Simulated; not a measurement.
ZnCu2SnSe4, response to strain

Consider ZnCu₂SnSe₄ (space group I-4, No. 82).

```yaml
crystal:
  lattice:
    - [-2.88182, 2.88182, 5.76298]
    - [2.88182, -2.88182, 5.76298]
    - [2.88182, 2.88182, -5.76298]
  atoms:
    - { symbol: Cu, position: [0.00000, 0.00000, 0.00000] }
    - { symbol: Cu, position: [0.75000, 0.25000, 0.50000] }
    - { symbol: Zn, position: [0.25000, 0.75000, 0.50000] }
    - { symbol: Sn, position: [0.50000, 0.50000, 0.00000] }
    - { symbol: Se, position: [0.63874, 0.62944, 0.52864] }
    - { symbol: Se, position: [0.10081, 0.11010, 0.47136] }
    - { symbol: Se, position: [0.37056, 0.89919, 0.00930] }
    - { symbol: Se, position: [0.88990, 0.36126, 0.99070] }
```

Cartesian axes are those of the cell as printed.

Strains are applied to the cell and any free atomic positions relax; under biaxial strain the out-of-plane vector relaxes too.

Levels (PAW): PBE (420 eV, scalar-relativistic without spin-orbit coupling); PBEsol (420 eV, no spin-orbit coupling).

The base cell above is that of PBE; each level relaxes its own structures.

```csv
case,"band gap, PBE","band gap, PBEsol"
"biaxial strain −1.08 %, plane normal [001], relaxed out of plane",zero,zero
"biaxial strain +0.45 %, plane normal [001], relaxed out of plane",zero,zero
isotropic strain +1.37 %,zero,zero
tensor shear ε_xy = +2.94 %,zero,zero
```

Neither level gives a gap of 0.05 eV or more in any of the four cases, so the table shows no trend of the gap with strain.

A case with no gap was solved on a k-mesh chosen for an insulator, which is coarse for it. Whether these cells are dynamically stable was not tested. The final runs are not spin-polarised. Gaps under 0.05 eV, about the width of the smearing, are given as zero. Real kesterite ZnCu2SnSe4 is a semiconductor: the missing gap is a failure of these semilocal functionals, which underestimate gaps, and not a property of the material.
